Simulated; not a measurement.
In a bare Cu wire first built along fcc [100] and then relaxed, 13 atoms a period, spin-degenerate bands cross the Fermi level 9 times between Γ and the zone edge.

Computed with PBE (plane waves to 420 eV, PAW). Mesh 1×1×18. No spin polarisation. One-dimensional cell, 18.5 Å wide with the vacuum. An idealised model: cut from the bulk lattice, it has shrunk along its axis to a period of 2.56 Å, far below the lattice constant of fcc Cu, and widened across. Its packing is now close to body-centred tetragonal, no longer fcc, and the count of bands belongs to that shape. Symmetry and one short period hold its shape; lower forms weren't sought.

**Question.** What are the conductance and the two-terminal resistance of a perfect, endless piece?

**Answer.** Each crossing on the half of the zone with k > 0 has a partner at −k, so it gives one mode in each direction. Counting spin there are 18 modes, each carrying e²/h = 38.74 μS. G = 18 × 38.74 = 697.3 μS and R = 1/G = 1.43 kΩ, whatever the length. Scattering by phonons, roughness and contacts can only raise R.
